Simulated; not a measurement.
## Response to strain in CdSe

The parent structure is CdSe in the zinc blende structure (space group F-43m, No. 216; a = 6.1964 Å). Axes: x, y, z lie along the cube axes.

Strains are applied to the cell and any free atomic positions relax; under biaxial strain the out-of-plane vector relaxes too.

Calculations: DFT with PBE, PAW potentials and a 420 eV plane-wave cutoff, no spin-orbit coupling.

Computed cases, in order: biaxial strain −2.50 %, plane normal [111], relaxed out of plane; biaxial strain −2.08 %, plane normal [111], relaxed out of plane; biaxial strain −1.67 %, plane normal [111], relaxed out of plane; biaxial strain −1.25 %, plane normal [111], relaxed out of plane; biaxial strain −0.83 %, plane normal [111], relaxed out of plane; biaxial strain −0.42 %, plane normal [111], relaxed out of plane; the unstrained base; biaxial strain +0.42 %, plane normal [111], relaxed out of plane; biaxial strain +2.50 %, plane normal [111], relaxed out of plane.

Question: Between which two neighbouring cases does the gap turn between direct and indirect?

Answer: Between biaxial strain +0.42 %, plane normal [111], relaxed out of plane (0.46 eV, direct at Γ) and biaxial strain +2.50 %, plane normal [111], relaxed out of plane (0.36 eV, indirect, Γ–S₀ (7 % along) → Γ). The whole series: biaxial strain −2.50 %, plane normal [111], relaxed out of plane: 0.47 eV, direct at Γ; biaxial strain −2.08 %, plane normal [111], relaxed out of plane: 0.48 eV, direct at Γ; biaxial strain −1.67 %, plane normal [111], relaxed out of plane: 0.48 eV, direct at Γ; biaxial strain −1.25 %, plane normal [111], relaxed out of plane: 0.49 eV, direct at Γ; biaxial strain −0.83 %, plane normal [111], relaxed out of plane: 0.49 eV, direct at Γ; biaxial strain −0.42 %, plane normal [111], relaxed out of plane: 0.49 eV, direct at Γ; the unstrained base: 0.49 eV, direct at Γ; biaxial strain +0.42 %, plane normal [111], relaxed out of plane: 0.46 eV, direct at Γ; biaxial strain +2.50 %, plane normal [111], relaxed out of plane: 0.36 eV, indirect, Γ–S₀ (7 % along) → Γ.

No phonon test of stability was made. k-point labels follow each cell's own Brillouin zone.
